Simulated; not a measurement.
Take Mg2Ge in the anti-fluorite structure (space group Fm-3m, No. 225; a = 6.421 Å) as the base. Axes: x, y, z lie along the cube axes.

All numbers come from PBE (plane waves to 420 eV, PAW, no spin-orbit coupling).

For the base:

* **Pressure**: 0.0 GPa
* **Shortest interatomic distance**: 2.780 Å
* **Band gap**: 0.17 eV

It is then changed as follows: tensile biaxial strain of 2.50 % in the plane normal to [111], as in epitaxy on a mismatched substrate; the out-of-plane cell vector and the atoms relax.

Q: How does this affect the pressure, shortest interatomic distance, energy relative to the base and band gap?

A: The pressure (mean of the normal stresses, compression positive) goes from zero to -1.7 GPa; the shortest interatomic distance drops by 0.018 Å (2.780 Å → 2.762 Å); the energy goes up by 9.4 meV/atom; the band gap goes from 0.17 eV to zero.

No phonon test of stability was made. All final runs are without spin polarisation. Gaps under 0.05 eV, about the width of the smearing, are given as zero. A zero or small gap of Mg2Ge can be the functional's error rather than a property of the material.

The program is a code for electronic structure.
